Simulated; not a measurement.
Zinc-blende ZnO (metastable phase) was calculated with PBE0-D3(BJ) (PAW).

Numerical settings: plane-wave cutoff 460 eV, 8×8×8 k mesh, Fermi–Dirac smearing 0.01 eV, scalar-relativistic PAW data made under PBE.

On both sides of the equilibrium volume: at 11.356 Å³/atom the pressure is 4.26 GPa and the direct gap at Γ 3.172 eV; at 11.821 Å³/atom they are -2.07 GPa and 3.081 eV. The fitted bulk modulus is 154 GPa.

Question: Work out the volume deformation potential of this gap and its pressure coefficient, in two ways.

Answer: a_V = dE_g/d ln V = (3.081 − 3.172)/ln(11.821/11.356) = -2.27 eV. Since dP = −B d ln V, dE_g/dP = −a_V/B = 15 meV/GPa. Straight from the pressures: (3.172 − 3.081)/(4.26 − (-2.07)) = 14 meV/GPa. At this level and over this range the gap at Γ widens under pressure.

Note: the relaxation could not lower the start's symmetry, so the cell can be a saddle point above a distorted one.
